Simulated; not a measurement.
Antifluorite Li₂Se was calculated with LDA+SOC (plane waves, PAW).

Run with plane-wave cutoff 520 eV, 10×10×10 k mesh, Fermi–Dirac smearing 0.01 eV, PAW data made under PBE.

The cell has the measured lattice: a = 6.0019 Å, b = 6.0019 Å, c = 6.0019 Å, α = 90.00°, β = 90.00°, γ = 90.00°.

**Question.** Predict the band gap and smallest direct gap on the k points sampled.

**Answer.** 
band gap: 2.68 eV (indirect)
smallest direct gap on the k points sampled: 3.07 eV

Note: cell and atoms aren't relaxed at this level (pressure -2.6 GPa).

Computed values are for the static lattice.

Cost on a shared machine: roughly 30 core-seconds.

The program is a quantum-chemistry and plane-wave code.
